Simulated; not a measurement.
Electronic density of states of amorphous silicon carbide (Si$_{48}$C$_{80}$), density 2.82 g/cm³, on a 2×2×2 Γ-centred mesh with a Gaussian width of 0.1 eV; energies count from the Fermi level, whose place inside the gap is arbitrary. Cell and mesh are small, so fine structure isn't converged. All values below come from PBE, scalar-relativistic without spin-orbit coupling (plane waves to 420 eV, PAW). Sampling: a 2×2×2 Γ-centred mesh; Fermi-Dirac width 0.05 eV; no spin polarisation. At PBE the levels at the filled edge of the gap are localised (band-tail or defect states), and the nearest spread-out levels lie 0.6 eV apart at the zone centre. This spacing is a value of this small cell.

The cell was made by melting and quenching with the CHGNet potential and then relaxed with DFT. The hot cell started wider than the set density and was brought back towards it in steps. It is the lowest in DFT energy of 4 quenches. It is a model cell: composition and starting density were chosen by hand, and all elements were melted together. No dispersion term was used. A short ab initio anneal came between quench and relaxation. Its density started from a set value of 2.75 and ended at 2.82 g/cm³. Cooling (nominally 220 K/ps over its main leg) ran many orders faster than in experiment, which tends to leave more defects and strain. Values belong to this one cell and scatter from quench to quench. Volume and shape were free in the relaxation. On a 2×2×2 Γ-centred mesh force components of up to 0.13 eV/Å stay, since the relaxation ran on one k-point at (1/4, 1/4, 1/4).

(E - EF (eV), states/(eV atom)): (-12.00, 0.17); (-11.90, 0.17); (-11.80, 0.14); (-11.70, 0.08); (-11.60, 0.07); (-11.50, 0.11); (-11.40, 0.12); (-11.30, 0.15); (-11.20, 0.17); (-11.10, 0.13); (-11.00, 0.11); (-10.90, 0.12); (-10.80, 0.12); (-10.70, 0.12); (-10.60, 0.15); (-10.50, 0.16); (-10.40, 0.15); (-10.30, 0.16); (-10.20, 0.16); (-10.10, 0.19); (-10.00, 0.19); (-9.90, 0.17); (-9.80, 0.21); (-9.70, 0.21); (-9.60, 0.22); (-9.50, 0.20); (-9.40, 0.19); (-9.30, 0.22); (-9.20, 0.24); (-9.10, 0.24); (-9.00, 0.25); (-8.90, 0.24); (-8.80, 0.25); (-8.70, 0.25); (-8.60, 0.25); (-8.50, 0.25); (-8.40, 0.27); (-8.30, 0.24); (-8.20, 0.25); (-8.10, 0.24); (-8.00, 0.23); (-7.90, 0.25); (-7.80, 0.27); (-7.70, 0.28); (-7.60, 0.28); (-7.50, 0.30); (-7.40, 0.31); (-7.30, 0.27); (-7.20, 0.30); (-7.10, 0.33); (-7.00, 0.29); (-6.90, 0.27); (-6.80, 0.31); (-6.70, 0.31); (-6.60, 0.27); (-6.50, 0.27); (-6.40, 0.30); (-6.30, 0.33); (-6.20, 0.33); (-6.10, 0.33); (-6.00, 0.33); (-5.90, 0.34); (-5.80, 0.34); (-5.70, 0.32); (-5.60, 0.33); (-5.50, 0.35); (-5.40, 0.35); (-5.30, 0.35); (-5.20, 0.35); (-5.10, 0.36); (-5.00, 0.38); (-4.90, 0.37); (-4.80, 0.35); (-4.70, 0.37); (-4.60, 0.39); (-4.50, 0.39); (-4.40, 0.39); (-4.30, 0.38); (-4.20, 0.38); (-4.10, 0.41); (-4.00, 0.41); (-3.90, 0.39); (-3.80, 0.38); (-3.70, 0.38); (-3.60, 0.38); (-3.50, 0.38); (-3.40, 0.37); (-3.30, 0.36); (-3.20, 0.35); (-3.10, 0.37); (-3.00, 0.41); (-2.90, 0.41); (-2.80, 0.38); (-2.70, 0.36); (-2.60, 0.37); (-2.50, 0.37); (-2.40, 0.35); (-2.30, 0.34); (-2.20, 0.34); (-2.10, 0.35); (-2.00, 0.31); (-1.90, 0.31); (-1.80, 0.30); (-1.70, 0.27); (-1.60, 0.27); (-1.50, 0.26); (-1.40, 0.25); (-1.30, 0.22); (-1.20, 0.20); (-1.10, 0.20); (-1.00, 0.15); (-0.90, 0.13); (-0.80, 0.15); (-0.70, 0.15); (-0.60, 0.11); (-0.50, 0.06); (-0.40, 0.06); (-0.30, 0.07); (-0.20, 0.08); (-0.10, 0.06); (0.00, 0.02); (0.10, 0.06); (0.20, 0.14); (0.30, 0.17); (0.40, 0.15); (0.50, 0.15); (0.60, 0.15); (0.70, 0.12); (0.80, 0.11); (0.90, 0.11); (1.00, 0.11); (1.10, 0.13); (1.20, 0.15); (1.30, 0.20); (1.40, 0.19); (1.50, 0.20); (1.60, 0.23); (1.70, 0.22); (1.80, 0.19); (1.90, 0.18); (2.00, 0.22); (2.10, 0.23); (2.20, 0.27); (2.30, 0.27); (2.40, 0.27); (2.50, 0.28); (2.60, 0.27); (2.70, 0.29); (2.80, 0.31); (2.90, 0.29)

The level gap on this mesh is 0.24 eV; the broadening fills part of it in the curve.
